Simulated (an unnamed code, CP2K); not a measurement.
A CP2K input for a self-consistent single point of AgAuO2 (P2_1/c, 8 atoms in the cell) (DFT PBEsol, GPW, DZVP-MOLOPT-SR-GTH basis, GTH-PBE potentials (GTH_POTENTIALS)):

```
&GLOBAL
  PROJECT agauo2
  RUN_TYPE ENERGY_FORCE
  PRINT_LEVEL MEDIUM
&END GLOBAL
&FORCE_EVAL
  METHOD Quickstep
  STRESS_TENSOR ANALYTICAL
  &DFT
    BASIS_SET_FILE_NAME BASIS_MOLOPT
    POTENTIAL_FILE_NAME GTH_POTENTIALS
    &QS
      METHOD GPW
      EPS_DEFAULT 1E-10
    &END QS
    &MGRID
      CUTOFF 500
      REL_CUTOFF 40
      NGRIDS 5
    &END MGRID
    &SCF
      SCF_GUESS ATOMIC
      EPS_SCF 1E-6
      MAX_SCF 100
      ADDED_MOS 12
      &DIAGONALIZATION
        ALGORITHM STANDARD
      &END DIAGONALIZATION
      &MIXING
        METHOD BROYDEN_MIXING
        ALPHA 0.4
        NBUFFER 12
        BETA 1
      &END MIXING
    &END SCF
    &KPOINTS
      SCHEME MONKHORST-PACK 3 5 4
      GAMMA_CENTERED T
    &END KPOINTS
    &XC
      &XC_FUNCTIONAL
        &PBE
          PARAMETRIZATION PBESOL
        &END PBE
      &END XC_FUNCTIONAL
    &END XC
    &PRINT
      &MO
        EIGENVALUES T
        OCCUPATION_NUMBERS T
        NDIGITS 8
        FILENAME mo
        &EACH
          QS_SCF 0
        &END EACH
        ADD_LAST NUMERIC
      &END MO
      &MULLIKEN ON
      &END MULLIKEN
    &END PRINT
  &END DFT
  &SUBSYS
    &CELL
      ABC 5.47021200 3.78109700 5.34128469
      ALPHA_BETA_GAMMA 90.00000000 104.01199849 90.00000000
      PERIODIC XYZ
    &END CELL
    &COORD
      SCALED
      Ag       0.50000000     0.50000000     0.00000000
      Ag       0.50000000     0.00000000     0.50000000
      Au       0.00000000     0.50000000     0.50000000
      Au       0.00000000     0.00000000     0.00000000
      O        0.20016000     0.20575000     0.77745000
      O        0.79984000     0.79425000     0.22255000
      O        0.79984000     0.70575000     0.72255000
      O        0.20016000     0.29425000     0.27745000
    &END COORD
    &KIND Ag
      BASIS_SET DZVP-MOLOPT-SR-GTH-q11
      POTENTIAL GTH-PBE-q11
    &END KIND
    &KIND Au
      BASIS_SET DZVP-MOLOPT-SR-GTH-q11
      POTENTIAL GTH-PBE-q11
    &END KIND
    &KIND O
      BASIS_SET DZVP-MOLOPT-SR-GTH-q6
      POTENTIAL GTH-PBE-q6
    &END KIND
  &END SUBSYS
  &PRINT
    &FORCES ON
    &END FORCES
    &STRESS_TENSOR ON
    &END STRESS_TENSOR
  &END PRINT
&END FORCE_EVAL
```

Q: Give the unnamed-code input for the same structure, mesh, smearing and functional.

A: This is the input that was run; spellings and numerical settings could be chosen otherwise.

Unnamed-code input:
```yaml
# AgAuO2
crystal:
  lattice:
    - [5.470212, 0.000000, 0.000000]
    - [0.000000, 3.781097, 0.000000]
    - [-1.293259, 0.000000, 5.182355]
  atoms:
    - { symbol: Ag, position: [0.500000, 0.500000, 0.000000] }
    - { symbol: Ag, position: [0.500000, 0.000000, 0.500000] }
    - { symbol: Au, position: [0.000000, 0.500000, 0.500000] }
    - { symbol: Au, position: [0.000000, 0.000000, 0.000000] }
    - { symbol: O, position: [0.200160, 0.205750, 0.777450] }
    - { symbol: O, position: [0.799840, 0.794250, 0.222550] }
    - { symbol: O, position: [0.799840, 0.705750, 0.722550] }
    - { symbol: O, position: [0.200160, 0.294250, 0.277450] }
basis:
  ecutwfc: 30.9 Ry
kpoints:
  mp_grid:
    grid: [3, 5, 4]
hamiltonian:
  xc: pbesol
  pseudopotentials:
    paw: { folder: ./paw }
    kind: paw
scf:
  occupations:
    method: fixed
output:
  forces: true
  eigenvalues: true
  stress: true
```

Basis settings and potentials, where a program has them, do not carry over. This input uses DFT, PBEsol, plane waves, PAW files made with PBE.

The starting cell comes from a database of computed structures (which also holds hypothetical and non-ambient phases and stackings), without a prior relaxation at this level. Its lattice was rescaled by a random factor within 2.5 % of one. For this run, on top of that: lattice scaled by 0.98.
